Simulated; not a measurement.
**What tensor shear ε_xy = +2.00 % does to Sr**

Base system: Sr in the fcc (Cu type) structure (space group Fm-3m, No. 225; a = 6.0289 Å). Axes: x, y, z lie along the cube axes.

Now apply this change: a pure shear with ε_xy = ε_yx = 0.0200, atoms relaxed at fixed cell.

The values are results of Kohn–Sham DFT with the PBE functional, run with PAW and 420 eV plane waves, no SOC, not measurements. Γ-centred 13×13×13 mesh, Fermi–Dirac width 0.05 eV.

| quantity | base | changed | shift |
|---|---|---|---|
| volume per atom | 54.78 Å³ | 54.76 Å³ | -0.02 Å³ |
| space group | Fm-3m (No. 225) | Immm (No. 71) | – |
| shortest interatomic distance | 4.263 Å | 4.178 Å | -0.085 Å |
| energy relative to the base (free energy F) | 0 meV/atom | +2.7 meV/atom | +2.7 meV/atom |
| band gap | zero | zero | – |
| stress (xx, yy, zz, yz, xz, xy; compression positive) (rough) | – | (0.0, 0.0, 0.0, 0.0, 0.0, -0.4) GPa | – |

Without a gap, meshes like the base's 13×13×13 leave anisotropic stresses uncertain by several tenths of a GPa, and small strain energies with them. The cells carry an imposed strain or load. Whether these cells are dynamically stable was not tested.
